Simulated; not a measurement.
The parent structure is PdGe in the rock salt structure (space group Fm-3m, No. 225; a = 5.128 Å; a hypothetical phase, not in the database extracts checked). Axes: x, y, z lie along the cube axes.

Method: PBEsol, no spin-orbit coupling.

Strains are applied to the cell and any free atomic positions relax; under biaxial strain the out-of-plane vector relaxes too.

One change was made to it. Results:

```json
[
 {"quantity": "pressure (mean of the normal stresses, compression positive)", "base": "0.0 GPa", "after": "0.8 GPa"},
 {"quantity": "energy relative to the base (free energy F)", "base": "0 meV/atom", "after": "+2.1 meV/atom"},
 {"quantity": "shortest interatomic distance", "base": "2.564 Å", "after": "2.507 Å"}
]
```

Problem. What was done to the base?
A) tensor shear ε_xz = −0.65 %
B) biaxial strain −2.21 %, plane normal [110], relaxed out of plane
C) biaxial strain −2.99 %, plane normal [110], relaxed out of plane
D) uniaxial strain ε_xx = +1.12 %
E) biaxial strain +2.80 %, plane normal [001], relaxed out of plane

Solution. B, biaxial strain −2.21 %, plane normal [110], relaxed out of plane. For comparison, the pressure in the other runs: uniaxial strain ε_xx = +1.12 % gives -1.3 GPa; biaxial strain −2.99 %, plane normal [110], relaxed out of plane gives 1.5 GPa; biaxial strain +2.80 %, plane normal [001], relaxed out of plane gives -3.0 GPa; tensor shear ε_xz = −0.65 % gives 0.0 GPa.

Without a gap, meshes like the base's 16×16×16 leave anisotropic stresses uncertain by several tenths of a GPa, and small strain energies with them. The rock salt parent looks unstable to shear, held only by its symmetry: the run with ε_xz = −0.65 % ends slightly below it in energy, and the shear stress there drives the strain further. Phonons were not computed. The final runs are not spin-polarised.
